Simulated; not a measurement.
## Pressure series in GaCuSe2

Consider GaCuSe$_{2}$ in the chalcopyrite structure (space group I-42d, No. 122; a = 5.608 Å, c = 11.098 Å).

Cell and atoms are relaxed at each pressure.

Level of theory: Kohn–Sham DFT with the r2SCAN functional, run with PAW and 500 eV plane waves, spin-orbit coupling left out.

Notes on the quantities. enthalpy: H = E + PV relative to the base's energy.

```json
[
 {"case": "base", "enthalpy": "–", "band gap": "0.57 eV", "volume per atom": "21.82 Å³", "hole mass": "0.083 mₑ along c, 0.68 mₑ across (at Γ)"},
 {"case": "pressure 1.8 GPa", "enthalpy": "+0.24 eV/atom", "band gap": "0.68 eV", "volume per atom": "21.29 Å³", "hole mass": "0.094 mₑ along c, 0.64 mₑ across (at Γ)"},
 {"case": "pressure 4.2 GPa", "enthalpy": "+0.56 eV/atom", "band gap": "0.82 eV", "volume per atom": "…", "hole mass": "0.11 mₑ along c, 0.60 mₑ across (at Γ)"},
 {"case": "pressure 9 GPa", "enthalpy": "+1.16 eV/atom", "band gap": "…", "volume per atom": "19.72 Å³", "hole mass": "0.12 mₑ along c, 0.54 mₑ across (at Γ)"},
 {"case": "pressure 18 GPa", "enthalpy": "+2.23 eV/atom", "band gap": "1.45 eV", "volume per atom": "18.38 Å³", "hole mass": "0.15 mₑ along c, 0.46 mₑ across (at Γ)"},
 {"case": "pressure 30 GPa", "enthalpy": "+3.56 eV/atom", "band gap": "1.67 eV", "volume per atom": "…", "hole mass": "0.17 mₑ along c, 0.40 mₑ across (at Γ)"},
 {"case": "pressure 45 GPa", "enthalpy": "+5.10 eV/atom", "band gap": "1.46 eV", "volume per atom": "16.00 Å³", "hole mass": "–"}
]
```

**Question.** Some entries are withheld; estimate them.

**Answer.** 
- pressure 4.2 GPa, volume per atom: 20.69 Å³
- pressure 9 GPa, band gap: 1.06 eV
- pressure 30 GPa, volume per atom: 17.12 Å³

Load acts through the strain it causes; cell and atoms are relaxed under it. Masses are band curvatures over ±0.01 Å⁻¹ around the edge. Whether these cells are dynamically stable was not tested. Competing high-pressure phases were not computed. The final runs are not spin-polarised.
